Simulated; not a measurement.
Cost and result by functional for the adsorption energy of CH3 on the (111) surface of silicon (2x1 π-bonded chains, buckling started the other way; a constructed slab, bottom: 2 H on 2 bottom sites), one in a cell of 52 Å², started at the site 'top Si', in the program (plane waves, PAW). Single points on the PBE structure, on one kind of machine; costs are rough ratios of the slab run's core time (references not counted) to the cheapest single point. r2SCAN's cost holds its higher cutoff (500 against 420 eV). Differences are taken against r2SCAN for comparison alone: no measured value is at hand, so the table doesn't rank accuracy.

Set-up: 40 atoms, 12.2 Å thick at the start with caps and adatoms under the adsorbate (thin: gaps and levels are the slab's own); mesh 3x3x1; 0.01 eV smearing; dipole correction on; 20 atoms held, the rest relaxed; no symmetry held; spin-polarised, ending with about 1.0 μB a cell; orders that need a larger cell were not tried, no spin-orbit, no U, no dispersion correction. At the end it is bonded to Si. In PBE it is, or lies within 0.03 eV of, the lowest of the starts that converged. These notes are the PBE run's. r2SCAN: The program's check for a lower electronic state was not made. Adsorption energies are against CH4(g) − ½ H2(g). A negative adsorption energy means that the adsorbate is more stable on the surface than in its reference.

| functional | relative cost | adsorption energy (eV) | less r2SCAN (eV) |
|---|---|---|---|
| RPBE | 1 | 0.07 | 0.25 |
| r2SCAN | 2 | -0.18 | 0.00 |
| PBE (the relaxed run's value) | – | 0.02 | 0.20 |

The values span 0.25 eV, while the single points' costs differ by a factor of roughly 2. Differences are of unrounded values.

The program is an electronic-structure code.
